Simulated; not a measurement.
Effective masses and thermopower of SnC under load (space group R3m)

```xyz
2
Lattice="0.0497 2.5136 2.5136 2.5136 0.0497 2.5136 2.5136 2.5136 0.0497" Properties=species:S:1:pos:R:3 pbc="T T T"
Sn     0.0076     0.0076     0.0076
C      1.2616     1.2616     1.2616
```

Computed with PBE with spin-orbit coupling, rigid bands (plane waves, PAW). Condition of this run: biaxial stress in (111) of 7.5 GPa (compression positive) (the target of the relaxation). Geometry: cell and atoms relaxed with PBEsol, then loaded as said.

```yaml
band_gap: 0.87 eV
electron conductivity mass (300 K, dilute): 0.111 mₑ
hole conductivity mass (300 K, dilute): 0.52 mₑ
effective density of states N_c (300 K): 8.6e17 cm⁻³
effective density of states N_v (300 K): 2.1e19 cm⁻³
density_of_states_mass_electrons: 0.105 mₑ
density_of_states_mass_holes: 0.89 mₑ
Seebeck coefficient, n-type 1e19 cm⁻³, 300 K: -72 μV/K
best n-type power factor at 300 K for τ = 10 fs (along x, y or z, equal by symmetry but not principal axes; densities from 1e16 to 1e21 cm⁻³ tried, whether or not they can be reached): 6.8 μW/(cm·K²) at 3e20 cm⁻³
Seebeck coefficient, p-type 1e19 cm⁻³, 300 K: 319 μV/K
best p-type power factor at 300 K for τ = 10 fs (along x, y or z, equal by symmetry but not principal axes; densities from 1e16 to 1e21 cm⁻³ tried, whether or not they can be reached): 11.1 μW/(cm·K²) at 1e20 cm⁻³
```

Rigid bands; masses and Seebeck coefficients take one relaxation time τ for all states and one kind of carrier; polarons and phonon drag are left out. Geometry: cell and atoms relaxed with PBEsol.

Computed structure with no diffraction record at hand here (it may be known, metastable or hypothetical): SnC under load (space group R3m).
